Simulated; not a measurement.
The reference is Li$_{2}$S in the anti-fluorite structure (space group Fm-3m, No. 225).

```xyz
3
Lattice="0.0000 2.8528 2.8528 2.8528 0.0000 2.8528 2.8528 2.8528 0.0000" Properties=species:S:1:pos:R:3 pbc="T T T"
Li     1.4264     1.4264     1.4264
Li     4.2792     4.2792     4.2792
S      0.0000     0.0000     0.0000
```

Cartesian axes are those of the cell as printed.

Calculations: PBE, no spin-orbit coupling.

One thing is altered: the cell is compressed by 0.50 % along z with no lateral relaxation, atoms relaxed at fixed cell.

Question: Predict the stress tensor and what it implies for the stiffness.

Answer: Stress of the strained cell less that of the base (GPa, compression positive):
```
   0.10    0.00    0.00
   0.00    0.10    0.00
   0.00    0.00    0.42
```

Then −Δσ_ii/ε with ε = -0.0050 gives relaxed-ion elastic constants: C33 ≈ 85 GPa.

No phonon test of stability was made.
